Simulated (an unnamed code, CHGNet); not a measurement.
For Ti5Si3 (P6₃/mcm, No. 193), the machine-learned potential CHGNet 0.3.0 (trained on PBE and PBE+U data) gives:

```
Property              Result
-------------------  -------
lattice parameter a  7.470 Å
c axis length        5.171 Å
```

Question: What does r²SCAN-D4 in the unnamed code (plane waves, PAW) give for the same quantities?

Answer: 
- lattice constant a: 7.430 Å (falls by 0.5 %)
- lattice parameter c: 5.096 Å (decreases by 1.5 %)

Changes are worked out from the printed values.

Unless a cell is named, each level is at its own relaxed cell (CHGNet 0.3.0 15.62, r²SCAN-D4 15.23 Å³/atom).

The unnamed code's density-functional and Hartree–Fock values are scalar-relativistic unless marked +SOC, with PAW data made under PBE.

The unnamed code is a first-principles code.
